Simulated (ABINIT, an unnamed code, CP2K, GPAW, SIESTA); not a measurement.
# Code comparison for CsCl (Pm-3m, 2 atoms in the cell)

Band-structure calculation.

```
CELL_PARAMETERS angstrom
      4.11594     0.00000     0.00000
      0.00000     4.11594     0.00000
      0.00000     0.00000     4.11594
ATOMIC_POSITIONS crystal
  Cs 0.00000 0.00000 0.00000
  Cl 0.50000 0.50000 0.50000
```

Shared settings, as the unnamed code writes them: kpoints.mp_grid.grid = 4 4 4; scf.occupations.method = fermi_dirac; scf.occupations.width = 0.01 eV. Potentials and cutoffs stand in the table.

| code | model | gap along the path (eV) | smallest direct gap (eV) | cutoff |
|---|---|---|---|---|
| unnamed code | PBE, default PAW files | 5.30 | 5.30 | 420 eV |
| CP2K | PBE, GPW, DZVP-MOLOPT-SR-GTH basis, GTH-PBE potentials (GTH_POTENTIALS) | 5.26 | 5.26 | grid 500 Ry |
| ABINIT | PBE, PAW (JTH v2.0 PBE PAW) | 5.28 | 5.28 | 52 Ry |
| SIESTA | GGA PBE, numerical atomic orbitals DZP, PseudoDojo PBE standard norm-conserving potentials (rewritten from UPF to PSML) | 4.93 | 4.93 | grid 400 Ry |
| GPAW | PBE, GPAW PAW datasets PBE (gpaw-data 1.0.1) | 5.29 | 5.29 | 550 eV |

The spread over the programs that give each value: gap along the path within 0.37 eV; smallest direct gap within 0.37 eV.

CP2K and SIESTA use small atom-centred bases, whose incompleteness enters pressures, forces and empty levels differently from a plane-wave cutoff.

In the gap along the path, SIESTA stands apart from the plane-wave programs.

The starting cell comes from a database of computed structures (which also holds hypothetical and non-ambient phases and stackings), without a prior relaxation at this level. Its lattice was rescaled by a random factor within 2.5 % of one.

Left out of this page: Quantum ESPRESSO, Elk and FLEUR (not drawn, or without a comparable value).

Keys are those of the unnamed code.
